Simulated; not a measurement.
```xyz
32
Lattice="6.3197 0.0024 0.0018 -3.1577 5.4742 -0.0018 0.0029 -0.0017 10.2262" Properties=species:S:1:pos:R:3 pbc="T T T"
Ga    -0.0093     1.8309    -0.0044
Ga    -0.0078     1.8300     5.1087
Al    -1.5727     4.5564    -0.0101
Al    -1.5712     4.5556     5.1031
Al     3.1683     1.8245    -0.0082
Al     3.1698     1.8237     5.1049
Al     1.5744     4.5677    -0.0101
Al     1.5759     4.5668     5.1030
Ga     1.5889     0.9082     2.5537
Ga     1.5904     0.9074     7.6668
Al     0.0056     3.6583     2.5490
Al     0.0070     3.6575     7.6621
Al     4.7352     0.9068     2.5508
Al     4.7367     0.9059     7.6639
Ga     3.1603     3.6520     2.5529
Ga     3.1618     3.6512     7.6660
N     -0.0350     1.8458     1.9732
N     -0.0335     1.8449     7.0863
N     -1.5423     4.5381     1.8954
N     -1.5408     4.5372     7.0085
N      3.1994     1.8074     1.8973
N      3.2009     1.8065     7.0104
N      1.5469     4.5835     1.9070
N      1.5484     4.5827     7.0201
N      1.6156     0.8928     4.5257
N      1.6171     0.8919     9.6388
N      0.0049     3.6926     4.4605
N      0.0064     3.6917     9.5736
N      4.7052     0.8902     4.4623
N      4.7067     0.8893     9.5754
N      3.1603     3.6521     4.5377
N      3.1617     3.6512     9.6508
```

The mixing enthalpy is taken against the end members in the wurtzite type, relaxed in the same cell and mesh.

The numbers are results of PBE (plane waves to 420 eV, PAW), not measurements. Spin–orbit coupling is left out; PBE gaps are too small against experiment. Its k-point mesh 4×4×2, Fermi–Dirac width 0.01 eV.

Question: Give the composition and order of this alloy cell, and its volume, bond lengths, mixing enthalpy and gap.

Answer: A 32-atom cell of (Al,Ga)N started in the wurtzite structure, site fractions Al 0.625, Ga 0.375, short-range order -0.24 in the first shell of the mixed sites (0 is random, a negative value favours unlike neighbours), space group Cm at the end.
| Item | Result |
|---|---|
| volume per atom | 11.06 Å³ |
| Al–N bonds | 1.908 Å on average, from 1.897 to 1.917 (40) |
| Ga–N bonds | 1.967 Å on average, from 1.958 to 1.985 (24) |
| mixing enthalpy per site of the mixed sublattice | 9 meV |
| departure of the mean lattice parameter from Vegard's line | under 0.15 %, inside the noise of the relaxations |
| PBE gap over the mesh and listed points off it | 3.10 eV |
| gap bowing from this cell (PBE) | 0.3 eV |
